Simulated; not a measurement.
**Energy of SnSe (space group No. 225) less that of SnSe (space group No. 62), by level of theory**

No measured value is used here.

| level (code) | value (meV/atom) |
|---|---|
| LDA | 4 |
| PBE-D4 | 8 |
| r²SCAN-D4 | ? |
| r²SCAN+rVV10 | 42 |

Problem. Some entries are withheld; supply them.

Solution. 
- r²SCAN-D4, value (meV/atom): 54

LDA, PBE-D4, r²SCAN-D4, r²SCAN+rVV10: the relaxation could not lower the start's symmetry, so the cell can be a saddle point above a distorted one. PBE-D4: a distance lies near a switch of the dispersion term, which can move the cell. Each level is taken at its own relaxed cell. The program's density-functional and Hartree–Fock values are scalar-relativistic unless marked +SOC, with PAW data made under PBE.
